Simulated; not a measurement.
An input (PBE/PAW, no spin-orbit coupling, earlier PAW set):

Input:
```yaml
crystal:
  lattice:
    - [3.2041234217, 0, 0]
    - [1.6020617108, 2.77485228, 0]
    - [0, 0, 27.6723616298]
  atoms:
    - { symbol: Hf, position: [0.6666666667, 0.6666666667, 0.2710285483] }
    - { symbol: Hf, position: [0.3333333333, 0.3333333333, 0.362617129] }
    - { symbol: Hf, position: [0.6666666667, 0.6666666667, 0.4542057097] }
    - { symbol: Hf, position: [0.3333333333, 0.3333333333, 0.5457942903] }
    - { symbol: Hf, position: [0.6666666667, 0.6666666667, 0.637382871] }
    - { symbol: Hf, position: [0.3333333333, 0.3333333333, 0.7289714517] }
basis: { ecutwfc: 420, ecutrho_ratio: 4, xc_grid: 2, fft_grid_basis: typed }
kpoints: { mp_grid: { grid: [17, 17, 1] } }
hamiltonian:
  xc: pbe
  dispersion: none
  pseudopotentials: { paw: { folder: ./paw }, kind: paw }
scf: { occupations: { method: fermi_dirac, width: 0.05 }, convergence: { dr2_threshold: 0.0000000006 } }
relax: { f_tol: 0.01, max_steps: 50 }
output: { forces: true, stress: true }
checkpoint: { write: state.ck, write_every: 1000 }
```

Q: Which symmetry and how many k-points will the program report, and about how many plane waves at Γ?

A: Space group P-3m1 (ITA 164) with 12 operations, k-points 33 of 289, and 4881 plane waves at Γ.

Whether these cells are dynamically stable was not tested. The final runs are not spin-polarised. The cell was made from Hf in the hcp (Mg type) structure (space group P6_3/mmc, No. 194) by this change: a free-standing slab of 6 layers (6 atoms, 1 a layer) is cut normal to the z axis, with 15 Å of vacuum and the in-plane cell held at bulk.
